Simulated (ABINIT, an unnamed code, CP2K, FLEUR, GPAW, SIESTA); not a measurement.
## Code comparison for BeO (P6_3mc, 8 atoms in the cell)

Self-consistent single point.

```xyz
8
Lattice="2.7437 0.0000 0.0000 -1.3718 2.3761 0.0000 0.0000 0.0000 8.9821" Properties=species:S:1:pos:R:3 pbc="T T T"
Be     0.0000     0.0000     0.0000
Be     0.0000     0.0000     4.4910
Be     1.3718     0.7920     6.7382
Be     0.0000     1.5841     2.2471
O      0.0000     0.0000     7.2949
O      0.0000     0.0000     2.8038
O      1.3718     0.7920     5.0595
O      0.0000     1.5841     0.5685
```

Shared settings, as the unnamed code writes them: kpoints.mp_grid.grid = 7 7 2; scf.occupations.method = gaussian; scf.occupations.width = 0.02 Ry. Potentials and cutoffs stand in the table.

```tsv
code	model	pressure (GPa)	largest force (eV/Å)	gap on the mesh (eV)	cutoff
CP2K	PBEsol, GPW, DZVP-MOLOPT-PBE-GTH basis, GTH-PBE potentials (POTENTIAL_UZH)	-7.87	0.239	6.706	grid 650 Ry
unnamed code	PBEsol, PAW files made with PBE	-13.06	0.205	6.815	default
FLEUR	PBEsol, all-electron FLAPW (FLEUR), scalar-relativistic valence	–	–	6.891	Kmax 4.1 1/bohr
ABINIT	PBEsol, PAW (JTH v2.0 PBE PAW, files made for PBE)	-13.35	0.206	6.816	24 Ha
GPAW	PBEsol, GPAW PAW datasets PBEsol (made by gpaw-setup)	–	0.205	6.831	900 eV
SIESTA	GGA PBEsol, numerical atomic orbitals DZP, PseudoDojo PBEsol standard norm-conserving potentials (rewritten from UPF to PSML)	-11.72	0.208	6.811	grid 400 Ry
```

Size of the force on each atom (eV/Å): Sizes of forces hide their directions.

```csv
code,Be1,Be2,Be3,Be4,O5,O6,O7,O8
CP2K,0.137,0.137,0.031,0.031,0.116,0.116,0.239,0.239
unnamed code,0.157,0.157,0.048,0.048,0.096,0.096,0.205,0.205
ABINIT,0.159,0.159,0.046,0.046,0.094,0.094,0.206,0.206
GPAW,0.155,0.155,0.048,0.048,0.098,0.098,0.205,0.205
SIESTA,0.184,0.184,0.057,0.057,0.074,0.074,0.208,0.208
```

A dash marks a value that a program does not give, or that is left out as unsure.

Gaps are read on the mesh.

The spread over the programs that give each value: pressure within 5.48 GPa; largest force within 0.034 eV/Å; gap on the mesh within 0.185 eV.

CP2K and SIESTA use small atom-centred bases, whose incompleteness enters pressures, forces and empty levels differently from a plane-wave cutoff. FLEUR treats all electrons, but the usual bases taken here (sphere radii, linearisation, local orbitals, empty states) were not tested for convergence, so the values are no reference for the others. The unnamed code's pressure is given at a fixed set of plane waves, as the other plane-wave codes print theirs; with its correction for the finite basis it is -12.54 GPa (the shift of 0.53 GPa shows how far the cutoff is from converged). The pressure of GPAW is left out: its cutoff lies under the one at which its stress was checked. In the pressure, CP2K (by 5.34) and SIESTA (by 1.48) lie more than 1 GPa from the median of the plane-wave programs.

The starting cell was generated: these elements placed on a structure prototype, without a prior relaxation; it need not be a known phase or ordering of this composition. Its lattice was rescaled by a random factor within 2.5 % of one.

Keys are those of the unnamed code.
